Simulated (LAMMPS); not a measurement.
MD of liquid Zr at zero pressure, 4032 atoms; each row is its own run, with a statistical error of about 0.1 mPa s in the viscosity.

Level of theory: classical MD, pair style eam/fs, file Zr_mm.eam.fs, run in LAMMPS.

```
T (K)  viscosity (mPa s)
-----  -----------------
2130                1.58
2660                1.27
2770                1.15
3400                1.06
```

**Question.** Fit an Arrhenius law, ln y = a + b / x, to these rows (x is the first column, y the second) and predict the run at x = 2340.

**Answer.** Least squares gives a = -0.65408 and b = 2340. The slope times kB gives an activation energy of 0.20 eV. At x = 2340 the fit predicts 1.41 mPa s. The run itself gave 1.7 ± 0.2 mPa s, so the fit is low by little more than that run's error bar, and the miss may be statistical noise alone.
